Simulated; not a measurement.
**What x(Pb) = 0.25, 8 atoms, C2/m does to GeSe**

Take GeSe in the rock salt structure (space group Fm-3m, No. 225; a = 5.5610 Å; a cell from a computed database, its experimental status unchecked) as the base.

The other end (x = 1) is PbSe in the rock salt structure (space group Fm-3m, No. 225): 28.39 Å³/atom, gap 0.17 eV.

Modification: Pb replaces 25.0 % of the Ge, ordered in a cell of 8 atoms (starting symmetry C2/m) and fully relaxed.

The values are results of PBEsol (PAW; 420 eV plane waves; spin-orbit coupling left out), not measurements. k-mesh 9×9×5 (Γ-centred); smearing 0.05 eV (Fermi–Dirac), for the changed cell.

```csv
quantity,base,changed,shift
density,5.86 g/cm³,6.62 g/cm³,+0.76 g/cm³
shortest interatomic distance,2.780 Å,2.689 Å,-0.091 Å
band gap (uncertain: the edges found look like a band crossing or inverted bands; the base alone),0.17 eV,zero,–
mixing energy (to 0.01 eV only: unlike meshes or grids),–,+0.02 eV/atom,–
deviation of the volume from the linear (Vegard-type) interpolation,–,+0.1 %,–
mean first-shell distances,–,"Ge–Se 2.813 Å (end compound 2.780 Å), Pb–Se 2.990 Å (end compound 3.051 Å)",–
```

Final structure:

```yaml
crystal:
  lattice:
    - [6.66754, -2.01016, 0.00000]
    - [6.66754, 2.01016, 0.00000]
    - [-1.29797, 0.00000, 6.93804]
  atoms:
    - { symbol: Ge, position: [0.74982, 0.74982, 0.74170] }
    - { symbol: Ge, position: [0.25018, 0.25018, 0.25830] }
    - { symbol: Pb, position: [0.50000, 0.50000, 0.00000] }
    - { symbol: Ge, position: [0.00000, 0.00000, 0.50000] }
    - { symbol: Se, position: [0.62695, 0.62695, 0.39390] }
    - { symbol: Se, position: [0.13571, 0.13571, 0.85874] }
    - { symbol: Se, position: [0.37305, 0.37305, 0.60610] }
    - { symbol: Se, position: [0.86429, 0.86429, 0.14126] }
```

Cost of the whole job for the changed cell (relaxation, final SCF and bands): around 10 core-minutes (rough).

Each cell is one ordered arrangement of few atoms, which overstates ordering effects compared with a random alloy. With Pb present, leaving out spin-orbit coupling can change the band edges. Whether these cells are dynamically stable was not tested. All final runs are without spin polarisation. Gaps under 0.05 eV, about the width of the smearing, are given as zero. A zero or small gap of PbGe3Se4, GeSe and PbSe can be the functional's error rather than a property of the material.
